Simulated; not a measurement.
We look at the strain energy of Ge, cell A over cell B. The value is E(A) − E(B), in meV per atom.

A: Ge (diamond, Fd-3m), 2 atoms in the cell, k-point mesh 12×12×12 on the run's own vectors.
```
Ge
1.0
    2.03716     2.03716    -2.88039
   -2.03716     2.03716     2.88039
    2.03716    -2.03716     2.88039
Ge
2
Direct
  0.00000   0.00000   0.00000
  0.50000   0.75000   0.25000
```

B: Ge (diamond, Fd-3m), 2 atoms in the cell, strained: lattice held at the given values, k-point mesh 9×9×9 on the run's own vectors.
```xyz
2
Lattice="4.0127 0.0000 0.0000 2.0064 3.4751 0.0000 2.0064 1.1584 3.2764" Properties=species:S:1:pos:R:3 pbc="T T T"
Ge     4.0127     2.3167     1.6382
Ge     6.0191     3.4751     2.4573
```

Computed with an electronic-structure code (plane waves, PAW), its PAW set soft_1, cutoff 420 eV, 500 eV for r2SCAN. The structures are at rest with PBE, within the held lattices; other levels are single points on them. HSE06 runs on coarser k-point meshes, mended by the PBE difference between the two meshes. Neutral cells; Fermi-Dirac smearing of at most 0.05 eV in the solids, energies taken to zero width. The lattices are those relaxed with PBE or held as stated, so at other levels the solids can be strained, which adds to the spread. A dispersion term (D3(BJ), or D4 for r2SCAN) was computed beside these levels and is taken off wherever the name lacks it. Space groups of crystals are read within 0.01 Å. Static lattices, no vibrational contributions.

### Question
What is the computed value (HSE06)?

### Answer
11 meV/atom for A less B, so Ge (diamond, Fd-3m) (B) lies lower.

### Question
How does the value move with the functional?

### Answer
```
Method  value (meV/atom)  less HSE06
------  ----------------  ----------
PBE                  -12         -23
r2SCAN                 8          -3
```

The levels shown span 23 meV/atom, from PBE (-12) to HSE06 (11). They disagree on the sign.

The program is a first-principles code.
